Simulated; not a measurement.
The parent structure is BeS in the zinc blende structure (space group F-43m, No. 216; a = 4.869 Å).

All numbers come from r2SCAN, no SOC.

One change was made to it. Results:

The smallest direct gap falls by 0.47 eV to 5.75 eV; the band gap shrinks by 1.01 eV, from 3.59 eV to 2.58 eV; the hole mass (degenerate bands, along [100]) becomes 0.37, 0.37, 0.38 mₑ (at Γ) (base: 0.34, 0.57, 0.57 mₑ (at Γ)); the width of the top valence band grows by 2.00 eV, from 3.36 eV to 5.36 eV.

Problem. Which change produced these results?
(A) pressure 1.8 GPa
(B) pressure 60 GPa
(C) pressure 30 GPa
(D) pressure 4.2 GPa

Solution. B, pressure 60 GPa. For comparison, the band gap in the other runs: pressure 4.2 GPa gives 3.50 eV; pressure 1.8 GPa gives 3.55 eV; pressure 30 GPa gives 3.02 eV.

Load acts through the strain it causes; cell and atoms are relaxed under it. Masses are band curvatures over ±0.01 Å⁻¹ around the edge. No phonon test of stability was made. Competing high-pressure phases were not computed.
